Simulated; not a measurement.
For Zr (model structure, started from the diamond type, Fd-3m, No. 227, 2 atoms in the cell), PBEsol (PAW) gives:

* **lattice constant a**: 6.138 Å
* **bulk modulus**: 39.0 GPa
* **cohesive energy**: 4.35 eV/atom

Task: What does r²SCAN (plane waves, PAW) give for the same quantities?

Result: 
- lattice constant a: 6.186 Å (rises by 0.8 %)
- bulk modulus: 37.0 GPa (shrinks by 5.1 %)
- cohesive energy: 3.09 eV/atom (decreases by 1.26 eV/atom)

Changes are worked out from the printed values.

Unless a cell is named, each level is at its own relaxed cell (PBEsol 28.90, r²SCAN 29.59 Å³/atom).

Caveats: the cohesive energies are taken against a free Zr atom with a moment of 4 μB at both levels, whereas the real atom's ground state is a triplet (4d²5s², 2 unpaired electrons). The bulk modulus is −V dP/dV from two relaxed cells at ±2 % in volume (PBEsol, r²SCAN). The program's density-functional and Hartree–Fock values are scalar-relativistic unless marked +SOC, with PAW data made under PBE.

A model structure was made by putting elements into a prototype or built by hand; it is no filed structure, need not be a known phase, and can be a saddle point held by its symmetry.

The program is a quantum-chemistry and plane-wave code.
